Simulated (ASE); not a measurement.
V3Si (A15 type), cell V48Si16, started from the crystal [in the run: it stayed crystalline; mean temperature 301 K (target 300 K)]; MD at a mean temperature of 301 K and a mean pressure of 0.0 GPa, 3.0 ps sampled (in preparation the cell's shape was held).

**Question.** Predict the first peak of g(Si-V); V-Si-V angle; coordination of V (bonds up to Si-V 3.46, V-V 2.58 Å) from the machine-learned potential CHGNet 0.3.0 run with ASE.

**Answer.** 
The first peak of g(Si-V) is 2.62 Å, height 11.0 and the V-Si-V angle is mean 98°, spread 36°, most frequent near 68°. The coordination of V (bonds up to Si-V 3.46, V-V 2.58 Å) comes out as 5.99 (6-fold 98 %).
